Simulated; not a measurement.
bcc W (0 0 1) on zinc-blende GaSb (0 0 1) (film strained to the substrate, started from cuts of the bulks and a machine-learned relaxation; slabs Ga5Sb6 and W12, which can lie off the formulas)

A periodic stack without vacuum, bcc W (0 0 1) on zinc-blende GaSb (0 0 1) (film strained to the substrate, started from cuts of the bulks and a machine-learned relaxation; slabs Ga5Sb6 and W12, which can lie off the formulas): substrate slab Ga5Sb6, film W12, surface cells [[1, 0], [1, 1]] and [[-1, 1], [-1, -1]], film strained by -2.4 and -2.4 %, outermost planes Sb/Sb and W/W as cut, which need not be the usual terminations and can put a slab off its formula.

The start was prepared with a machine-learned potential, and the result is one local minimum, with the in-plane cell held and forces under 0.04 eV/Å; the film can end far from its bulk form. Here the GaSb faces have rearranged: at both interfaces the outermost Ga has moved past the outer Sb and now lies nearest the W, so the relaxed faces are no longer plain Sb planes.

Calculation: PBE (plane waves to 420 eV, PAW). Scalar-relativistic, without spin–orbit coupling; the runs are not spin-polarised. Its k-point mesh 7×7×1, Fermi–Dirac width 0.05 eV.

```
Property                                                                                   Value
-------------------------------------------------------------------------------  ---------------
interface area                                                                           19.3 Å²
period                                                                                   25.84 Å
heights between the nearest atoms of the two slabs at the two interfaces         1.64 and 1.65 Å
Ga–W contacts across the interfaces within 1.22 times the sum of covalent radii  10, mean 2.84 Å
Sb–W contacts across the interfaces within 1.22 times the sum of covalent radii  10, mean 3.08 Å
```

```
Ga5W12Sb6
1.0
    4.39264     0.00060    -0.05841
    0.00017     4.39268     0.05294
    0.42877     1.79828    25.85536
Ga Sb W
5 6 12
Direct
  0.91769   0.84953   0.19337
  0.91342   0.42617   0.03336
  0.92805   0.71880   0.43605
  0.43161   0.29288   0.31470
  0.42508   0.63227   0.59571
  0.00662   0.37690   0.13673
  0.41607   0.91933   0.04623
  0.93000   0.25351   0.37464
  0.42139   0.82118   0.25472
  0.92523   0.14140   0.58288
  0.42694   0.78374   0.49256
  0.92265   0.07638   0.72010
  0.42279   0.57650   0.72007
  0.92391   0.60619   0.65936
  0.42372   0.10502   0.66037
  0.92040   0.01638   0.84508
  0.42047   0.51645   0.84510
  0.92165   0.54573   0.78393
  0.42157   0.04553   0.78410
  0.91866   0.95649   0.96960
  0.41782   0.45670   0.96889
  0.91925   0.48551   0.90901
  0.41908   0.98556   0.90904
```
